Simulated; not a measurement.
Consider this model of amorphous Si30N44Ge3.

```
CELL_PARAMETERS angstrom
     10.02504    -0.06788     0.33855
     -0.06788     9.51533     0.23177
      0.33855     0.23177     9.28079
ATOMIC_POSITIONS crystal
  Si 0.14624 0.74562 0.40945
  Si 0.85931 0.06102 0.67718
  Si 0.55450 0.03535 0.31537
  Si 0.26521 0.67340 0.71208
  Si 0.48691 0.38813 0.91651
  Si 0.97613 0.02092 0.38411
  Si 0.18781 0.44255 0.49933
  Si 0.36506 0.41344 0.22837
  Si 0.99349 0.02153 0.91599
  Si 0.92313 0.78671 0.17423
  Si 0.08752 0.20503 0.11687
  Si 0.73589 0.83676 0.47602
  Si 0.41621 0.12547 0.57774
  Si 0.62268 0.23034 0.66776
  Si 0.37363 0.66665 0.21717
  Si 0.91747 0.38532 0.67703
  Si 0.15270 0.97715 0.62341
  Si 0.24905 0.13909 0.35394
  Si 0.51151 0.71755 0.92933
  Si 0.67998 0.58973 0.69516
  Si 0.68981 0.96540 0.00499
  Si 0.77611 0.53241 0.44247
  Si 0.54971 0.88023 0.72246
  Si 0.16083 0.91811 0.17338
  Si 0.59798 0.22928 0.14771
  Si 0.01665 0.49856 0.24412
  Si 0.46026 0.47173 0.51450
  Si 0.64113 0.76260 0.21813
  Si 0.77979 0.27781 0.91399
  Si 0.20926 0.48378 0.98360
  N  0.57442 0.05205 0.12111
  N  0.26412 0.79735 0.26410
  N  0.70947 0.62061 0.29412
  N  0.31243 0.36437 0.88371
  N  0.10820 0.56762 0.39111
  N  0.00691 0.99250 0.73366
  N  0.47778 0.29434 0.58453
  N  0.47155 0.33505 0.10496
  N  0.43390 0.53406 0.33555
  N  0.09717 0.38500 0.11836
  N  0.60770 0.86925 0.88906
  N  0.88395 0.41283 0.35292
  N  0.08905 0.34996 0.63470
  N  0.82208 0.71147 0.36180
  N  0.61443 0.27875 0.84610
  N  0.27061 0.09377 0.68749
  N  0.84419 0.53910 0.61834
  N  0.18647 0.79793 0.58572
  N  0.15507 0.60472 0.85661
  N  0.90111 0.39498 0.85882
  N  0.77239 0.84889 0.11435
  N  0.03999 0.90079 0.04665
  N  0.25956 0.32233 0.36563
  N  0.55733 0.05066 0.64716
  N  0.63818 0.19794 0.33293
  N  0.11651 0.06673 0.46590
  N  0.81451 0.07337 0.89496
  N  0.30801 0.54603 0.10926
  N  0.97588 0.62606 0.12226
  N  0.60797 0.87373 0.36411
  N  0.02994 0.86064 0.31296
  N  0.84288 0.97704 0.50996
  N  0.31028 0.53551 0.59360
  N  0.80534 0.23214 0.63896
  N  0.74862 0.30046 0.09096
  N  0.40205 0.76984 0.78385
  N  0.62090 0.50836 0.55079
  N  0.08650 0.16914 0.93619
  N  0.39694 0.06735 0.40484
  N  0.95257 0.14081 0.24187
  N  0.57207 0.55637 0.86244
  N  0.21300 0.09314 0.18186
  N  0.66816 0.77027 0.63947
  N  0.50840 0.73301 0.11550
  Ge 0.95351 0.61605 0.90402
  Ge 0.81168 0.26140 0.27094
  Ge 0.19514 0.25278 0.78161
```

Methods: PBE, scalar-relativistic without spin-orbit coupling; r2SCAN, scalar-relativistic without spin-orbit coupling; HSE06, scalar-relativistic without spin-orbit coupling. Neutral PBE cell, which sets geometry, pressure and energy: sampling: a 2×2×2 Γ-centred mesh; Fermi-Dirac width 0.02 eV; no spin polarisation. Exact exchange is cut at the faces of this 9 Å cell, which leaves hybrid gaps a finite-size error.

Preparation: random packing, a CHGNet melt and quench, and a DFT relaxation. N atoms were pushed apart during the dynamics, to hinder bonds among them. The hot cell started wider than the set density and was brought back towards it in steps. It is the lowest in DFT energy of 2 quenches. It is a model cell: composition and starting density were chosen by hand, and all elements were melted together. No dispersion term was used. Cooling ran many orders faster than in experiment, which tends to leave more defects and strain. A cell of this size samples the disorder only roughly. The volume was held where the preparation left it and the shape relaxed.

Question: Give the pressure, the energy against reference phases and the spacing of the highest filled and lowest empty levels.

Answer: 
The pressure on a 2×2×2 Γ-centred mesh is -1.24 GPa, the largest force and stress component on that mesh (the relaxation ran on the zone centre alone) comes out as 0.10 eV/Å and 1.3 GPa and the energy relative to beta Si3N4 + beta Ge3N4 (lowest mix at this level among the phases computed, not always the ambient ones) is 0.313 eV/atom. The level gap on a 2×2×2 Γ-centred mesh (PBE) is 1.92 eV and the level gap at the zone centre (PBE) comes out as 2.00 eV. The level gap at the zone centre (r2SCAN) comes out as 2.39 eV and the level gap at the zone centre (HSE06) is 3.14 eV. The distance between the nearest levels spread over more than a fifth of the atoms or a third of the atoms of their main element (six at least) (PBE, zone centre) comes out as 2.52 eV.

Question: At PBE and the zone centre, how localised are the states just below and above the Fermi level (participation number: the atoms over which a state spreads)?

Answer: The highest filled state is spread over 10.5 atoms' worth, largest on N33, with weights by element (charge in smoothed Voronoi cells) N 0.77, Ge 0.13, Si 0.10. The lowest empty state is spread over 13.0 atoms' worth, largest on Si2, with weights by element (charge in smoothed Voronoi cells) N 0.48, Si 0.45, Ge 0.07.

At PBE the levels at the filled edge of the gap are localised (band-tail or defect states), and the nearest spread-out levels lie 2.5 eV apart at the zone centre.

Bonds are counted up to Si-Si 2.60 Å, Si-N 2.16 Å, Si-Ge 2.70 Å, N-N 1.70 Å, N-Ge 2.29 Å, Ge-Ge 2.81 Å. Two cations that share two anions don't count as bonded, nor two that share one unless they lie closer than Si-Si 2.38 Å, Si-Ge 2.47 Å, Ge-Ge 2.57 Å.

Added carriers, by PBE, scalar-relativistic without spin-orbit coupling on the zone centre alone. Charged cells keep the cell fixed and stand in a uniform background, with no image correction, at a width of 0.01 eV; where the count is odd the moment is locked at 1 μB, unless the neutral cell bore moments. Each starts from the undistorted neutral geometry alone. PBE's self-interaction favours spread-out carriers, so it can miss traps that a hybrid finds.

Question: What happens at PBE when the cell takes an extra electron and the atoms relax?

Answer: Relaxation lowers the charged cell by 0.79 eV. The largest moves are N57 0.38 Å, Si2 0.26 Å, N62 0.19 Å, N65 0.18 Å. The level that holds the added charge spreads over 4.8 atoms' worth, most on Si2 (weight 0.43): a localised (trapped) carrier, which neighbours of that atom can share. Bonds broken: Si2-N57. Made neutral again at that geometry, the cell lies +0.74 eV from the neutral start (a closed shell was imposed there, with levels 0.40 eV apart, so this is an upper bound).

Question: What happens at PBE when the cell takes a hole and the atoms relax?

Answer: Relaxation lowers the charged cell by 0.27 eV. The largest moves are Ge75 0.30 Å, N49 0.06 Å, N59 0.05 Å, N64 0.05 Å. The level that was emptied spreads over 5.7 atoms' worth, most on Ge75 (weight 0.37): a localised (trapped) carrier, which neighbours of that atom can share. No bond crosses its cut-off with a change of over 0.15 Å. Made neutral again at that geometry, the cell lies +0.60 eV from the neutral start.

A PBE run started with 1 μB on atoms that lack a bond or may hold spare charge lost its moments; other starts weren't tried.
